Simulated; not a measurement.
# Input and output of a self-consistent single point for InSe (C2/m, 4 atoms in the cell) (unnamed code)

Level of theory: PBEsol, PAW files made with PBE (plane waves; the unnamed code).

This input was run:

Unnamed-code input:
```yaml
# InSe
crystal:
  lattice:
    - [5.826395, -2.054650, 0.000000]
    - [5.826395, 2.054650, 0.000000]
    - [-1.723232, 0.000000, 4.771352]
  atoms:
    - { symbol: In, position: [0.111800, 0.111800, 0.953160] }
    - { symbol: In, position: [0.888200, 0.888200, 0.046840] }
    - { symbol: Se, position: [0.339070, 0.339070, 0.331040] }
    - { symbol: Se, position: [0.660930, 0.660930, 0.668960] }
basis:
  ecutwfc: 30.9 Ry
kpoints:
  mp_grid: { grid: [5, 5, 4] }
hamiltonian:
  xc: pbesol
  pseudopotentials: { paw: { folder: ./paw }, kind: paw }
scf:
  occupations: { method: fixed }
output:
  forces: true
  eigenvalues: true
  stress: true
```

Log, with long lists cut:

```
WARN dft: RAYON_NUM_THREADS=1 ignored (pool sized by the plan → 1); use --threads N
Pseudopotentials: kind: paw
Pseudopotential: In, paw, valence charge 13
Pseudopotential: Se, paw, valence charge 16
Crystal: 4 atoms, lattice volume = 114.238 Å³
Basis set: ecut = 420.4159175005146 eV, 2235 PW (Γ), exchange–correlation on 90×90×72 points (8 copies of the dense FFT grid, shifted against one another)
Bands: 35, of which v1, the nominal top of the filled ones, is band 29 counted from 1 (28 counted from 0)
Symmetry: 4 space group operations
Space group: C2/m (ITA 12), of the structure as read, at distance tolerance 4.9e-5 Å
k-points: 33 of 100
PAW frozen core: In, regenerated for the run's functional, and the local potential with it
PAW frozen core: Se, regenerated for the run's functional, and the local potential with it
Initial density: superposition of atomic densities (chi_scale 0.1, normalization cell, long waves kept (reshape's long-wave potential 0.03 eV rms))
Initial wavefunctions: pseudopotential atomic-orbital guess
Eigensolver: davidson
Functional: x = pbesol(κ = 0.804, μ = 0.12345679012345678), c = pbesol(β = 0.046)
SCF iter   1: F=—  HF=-21902.209067 eV  |F-HF|=—  |Δ(HF+E_count)|=         —  Δρ=3.97e-2  dr2=3.17e0  ethr=3.10e-3  ⟨swp⟩=5.0  Hψ=4027  notcnv=0  defer=120
all-band conjugate gradients solve this SCF's bands
preconditioner: auto → Resta (q_TF=auto, 2.437 Å⁻¹)
SCF iter   2: F=—  HF=-21901.344170 eV  |F-HF|=—  |Δ(HF+E_count)|=   8.65e-1  Δρ=1.65e-2  dr2=3.37e-1  ethr=3.10e-3  ⟨swp⟩=3.8  Hψ=2297  notcnv=0  defer=124
SCF iter   3: F=—  HF=-21901.211552 eV  |F-HF|=—  |Δ(HF+E_count)|=   1.33e-1  Δρ=6.28e-3  dr2=4.07e-2  ethr=5.81e-4  ⟨swp⟩=2.1  Hψ=2144  notcnv=0  defer=125
SCF iter   4: F=—  HF=-21901.199654 eV  |F-HF|=—  |Δ(HF+E_count)|=   1.19e-2  Δρ=1.39e-3  dr2=3.51e-3  ethr=7.01e-5  ⟨swp⟩=2.2  Hψ=2132  notcnv=0  defer=131
SCF iter   5: F=—  HF=-21901.199634 eV  |F-HF|=—  |Δ(HF+E_count)|=   1.99e-5  Δρ=5.01e-4  dr2=2.90e-4  ethr=6.05e-6  ⟨swp⟩=2.0  Hψ=2125  notcnv=0  defer=132
SCF iter   6: F=—  HF=-21901.199824 eV  |F-HF|=—  |Δ(HF+E_count)|=   1.90e-4  Δρ=1.28e-4  dr2=2.56e-5  ethr=5.01e-7  ⟨swp⟩=2.4  Hψ=1771  notcnv=0  defer=132
SCF iter   7: F=—  HF=-21901.199871 eV  |F-HF|=—  |Δ(HF+E_count)|=   4.69e-5  Δρ=2.84e-5  dr2=8.60e-7  ethr=4.42e-8  ⟨swp⟩=2.0  Hψ=1782  notcnv=0  defer=54
SCF iter   8: F=-21901.199872 eV  HF=-21901.199872 eV  |F-HF|=1.25e-8  |Δ(HF+E_count)|=   1.38e-6  Δρ=5.91e-6  dr2=6.57e-8  ethr=1.72e-10  ⟨swp⟩=11.3  Hψ=6441  notcnv=0
SCF 1 converged in 8 iterations: F = -21901.199872 eV  dr2 = 6.57e-8
SCF converged after 8 iterations
Free energy (F): -21901.199872 eV
Harris-Foulkes:  -21901.199872 eV  (|F-HF|=1.25e-8)
Internal energy: -21901.199872 eV  (E = F + TS)
E sigma→0 (E₀):  -21901.199872 eV
Fermi energy:    6.926974 eV
--- Per-component energies (eV) ---
  E_band       = -909.534482
  E_kinetic    = 657.005558
  E_local      = -8100.711280  (includes V_loc(G=0)·N_el)
  E_nonlocal   = -48.067428
  E_hartree    = 3936.847192
  E_xc         = -451.446990
  E_vxc        = -358.471993  (∫ρ·V_xc dr)
  E_paw        = -12448.530905  (= ΣΔE_a)
  E_vpaw       = -932.971058  (= ΣTr[D̂ρ^β])
  E_aug_tail   = -0.000486  (compensation charges beyond the density's cutoff)
  E_ewald      = -5448.784243
  E_core_change = 2.488711  (= ΣΔE_core)
  E_smearing   = -0.000000  (= −TS)
  E_closure    = 0.000000  (closes the sum)
  Σ components = -21901.199872   (vs F -21901.199872, Δ=0.00e0)
--- Forces (eV/Å), atoms counted from 1 ---
  atom   1  In     0.03307427    -0.00000000     0.00811617
  atom   2  In    -0.03307427     0.00000000    -0.00811617
  atom   3  Se    -0.01237783    -0.00000000     0.06147628
  atom   4  Se     0.01237783     0.00000000    -0.06147628
  max |Σ_I F_I| component: 1.73e-18 eV/Å
--- Stress (GPa, compression-positive) ---
       -1.449746      -0.000000       0.007728
       -0.000000      -1.032955       0.000000
        0.007730       0.000000      -0.963201
  P = ⅓ Tr σ = -1.1486 GPa (-11.486 kbar)
  The stress holds the Pulay correction. Without it, at fixed plane waves, as pw.x and ABINIT print it: P = -1.1639 GPa
--- Band table (eV; the first three rows and the last of 33) ---
  k-point 0: bands = ["-40.1522", "-40.1520", "-40.1519", "-40.1517", "-40.1269", "-40.1265", "-40.1243", "-40.1240", "-40.1145", "-40.1145", "-7.5333", "-7.4187", "-7.2289", "-7.1963", "-7.1578", "-7.1546", "-7.1061", "-7.0632", "-7.0345", [...]
  k-point 1: bands = ["-40.1523", "-40.1520", "-40.1519", "-40.1517", "-40.1269", "-40.1265", "-40.1243", "-40.1240", "-40.1145", "-40.1144", "-7.5420", "-7.4170", "-7.2300", "-7.1937", "-7.1580", "-7.1575", "-7.1048", "-7.0628", "-7.0340", [...]
  k-point 2: bands = ["-40.1523", "-40.1520", "-40.1518", "-40.1517", "-40.1269", "-40.1266", "-40.1243", "-40.1240", "-40.1145", "-40.1144", "-7.5494", "-7.4156", "-7.2310", "-7.1906", "-7.1613", "-7.1569", "-7.1037", "-7.0624", "-7.0337", [...]
  k-point 32: bands = ["-40.1523", "-40.1519", "-40.1518", "-40.1516", "-40.1267", "-40.1267", "-40.1242", "-40.1241", "-40.1145", "-40.1144", "-7.5254", "-7.3880", "-7.3214", "-7.2558", "-7.2292", "-7.1355", "-7.1238", "-7.0534", "-6.9978", [...]
```

The run converged in 8 iterations.

The starting cell comes from a database of computed structures (which also holds hypothetical and non-ambient phases and stackings), without a prior relaxation at this level. The unnamed code's pressure includes its estimate of the finite-basis (Pulay) stress.
